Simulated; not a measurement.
Base system: HgSe in the zinc blende structure (space group F-43m, No. 216; a = 6.260 Å). Axes: x, y, z lie along the cube axes.

All numbers come from PBE (PAW; 420 eV plane waves; without spin-orbit coupling).

Free-standing slabs (2 atom(s) a layer) normal to [110] with 15 Å of vacuum; in-plane cell held at bulk.

One change was made to it. Results:

```tsv
quantity	base	after
excess energy per area of both faces (slab less bulk energy over the cell's area: twice a surface energy) (uncertain by up to 0.07 J/m²)	–	0.3 J/m²
band gap	zero	0.27 eV
gap character	–	direct at Γ
```

### Question
Name the change that was made.
A. 7 layers
B. 3 layers
C. 6 layers
D. 4 layers

### Answer
C, 6 layers. For comparison, the band gap in the other runs: 7 layers gives 0.14 eV; 3 layers gives 0.67 eV; 4 layers gives 0.59 eV.

The excess energy carries the mismatch between the slab's and the bulk's meshes. With Hg present, leaving out spin-orbit coupling can change the band edges. No phonon test of stability was made. The final runs are not spin-polarised. A zero or small gap of HgSe can be the functional's error rather than a property of the material. Labels are those of the standard path for the cell's own space group.
